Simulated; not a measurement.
H on the 1x1 (0001) surface of WC-type WN (cut with top plane W), one in a 1x1 cell, energies for each (7.1 Å²). Energies are against ½ H2(g), without zero-point or thermal terms; each row is named by its start.

Method: PBE (plane waves to 420 eV, PAW).

Set-up: 8 atoms with the H, the slab 8.6 Å thick at the start under the adsorbate (thin: gaps and levels are the slab's own); mesh 12x12x1; 0.1 eV smearing; dipole correction on; 3 atoms held, the rest relaxed; each run with such symmetry as its start has (this keeps H from moving sideways from all starts but the bridge, so a drift of 0.0 there doesn't show a minimum); no spin, no spin-orbit, no U, no dispersion correction.

A negative adsorption energy means that the adsorbate is more stable on the surface than in its reference. Heights count from the host atoms within 0.3 Å of the top one.

```json
[
 {"starting site": "top W", "E_ads (eV)": "-0.26", "height (Å)": "1.70", "nearest host atom (Å)": "W 1.70", "bonded to": "W", "Δ work function (eV)": "1.62", "lateral drift (Å)": "0.0"},
 {"starting site": "over N at depth 1.4 Å", "E_ads (eV)": "-0.60", "height (Å)": "1.13", "nearest host atom (Å)": "W 2.01", "bonded to": "W", "Δ work function (eV)": "-0.43", "lateral drift (Å)": "0.0"},
 {"starting site": "hollow W-W-W", "E_ads (eV)": "-0.83", "height (Å)": "1.13", "nearest host atom (Å)": "W 2.00", "bonded to": "W", "Δ work function (eV)": "-0.75", "lateral drift (Å)": "0.0"},
 {"starting site": "bridge W-W (span 2.9 Å)", "E_ads (eV)": "-0.83", "height (Å)": "1.13", "nearest host atom (Å)": "W 2.00", "bonded to": "W", "Δ work function (eV)": "-0.75", "lateral drift (Å)": "0.8"}
]
```
